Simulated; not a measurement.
# Na2Te: response to strain

The reference is Na2Te in the anti-fluorite structure (space group Fm-3m, No. 225; a = 7.246 Å).

Strains are applied to the cell and any free atomic positions relax.

Calculations: PBEsol (PAW, without spin-orbit coupling).

Notes on the quantities. hole mass: degenerate bands, along [100]; energy relative to the base: free energy F.

```
variant                   volume per atom                 hole mass  energy relative to the base   pressure  band gap
------------------------  ---------------  ------------------------  ---------------------------  ---------  --------
base                             31.70 Å³  0.28, 1.6, 1.6 mₑ (at Γ)                   0 meV/atom   0.01 GPa   2.02 eV
isotropic strain −3.00 %         28.94 Å³  0.28, 1.5, 1.5 mₑ (at Γ)                 +18 meV/atom   2.26 GPa   2.27 eV
isotropic strain −2.50 %         29.39 Å³  0.28, 1.5, 1.5 mₑ (at Γ)                 +12 meV/atom   1.82 GPa   2.22 eV
isotropic strain −2.00 %         29.84 Å³  0.28, 1.5, 1.5 mₑ (at Γ)                +7.8 meV/atom   1.40 GPa   2.18 eV
isotropic strain −1.50 %         30.30 Å³  0.28, 1.5, 1.5 mₑ (at Γ)                +4.3 meV/atom   1.02 GPa   2.14 eV
isotropic strain −0.50 %         31.23 Å³  0.28, 1.5, 1.5 mₑ (at Γ)                          ___   0.32 GPa   2.06 eV
isotropic strain +0.50 %         32.18 Å³  0.28, 1.6, 1.6 mₑ (at Γ)                +0.4 meV/atom  -0.29 GPa   1.98 eV
isotropic strain +2.00 %         33.65 Å³  0.28, 1.6, 1.6 mₑ (at Γ)                +6.7 meV/atom  -1.05 GPa   1.87 eV
isotropic strain +2.50 %         34.14 Å³  0.28, 1.6, 1.6 mₑ (at Γ)                 +10 meV/atom  -1.27 GPa       ___
isotropic strain +3.00 %         34.64 Å³  0.28, 1.6, 1.6 mₑ (at Γ)                          ___  -1.48 GPa       ___
```

Problem. What belongs in the blanks?

Solution. 
- isotropic strain −0.50 %, energy relative to the base: +0.5 meV/atom
- isotropic strain +2.50 %, band gap: 1.84 eV
- isotropic strain +3.00 %, energy relative to the base: +15 meV/atom
- isotropic strain +3.00 %, band gap: 1.80 eV

Spin-orbit coupling, missing from the scalar runs, can matter with Te. Effective masses come from finite differences of ±0.01 Å⁻¹. No phonon test of stability was made.
